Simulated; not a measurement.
Take AlSb in the zinc blende structure (space group F-43m, No. 216; a = 6.1572 Å) as the base. Axes: x, y, z lie along the cube axes.

Perturbation: tensile biaxial strain of 1.29 % in the plane normal to [110], as in epitaxy on a mismatched substrate; the out-of-plane cell vector and the atoms relax.

Levels (PAW, earlier PAW set): PBEsol (420 eV, without spin-orbit coupling); r2SCAN (500 eV, no SOC); HSE06 (420 eV, no SOC); PBEsol+SOC (420 eV, with spin-orbit coupling); HSE06+SOC (420 eV, spin-orbit coupling included).

At the geometry relaxed with PBEsol, these levels gave the following band gaps, in shuffled order: (a) 1.68 eV, (b) 1.50 eV, (c) 0.88 eV, (d) 1.04 eV, (e) 1.39 eV.

Problem. Match each gap to its level.

Solution. (a) HSE06; (b) HSE06+SOC; (c) PBEsol+SOC; (d) PBEsol; (e) r2SCAN.

A biaxial case was relaxed in a doubled cell and then solved in the primitive one. Single points use the geometry relaxed with PBEsol. HSE06 was sampled on its mesh, a few special points and the semilocal edge points, so its gap is an upper bound. Differences between runs with and without spin-orbit coupling are approximate. With Sb present, leaving out spin-orbit coupling can change the band edges. Whether these cells are dynamically stable was not tested.
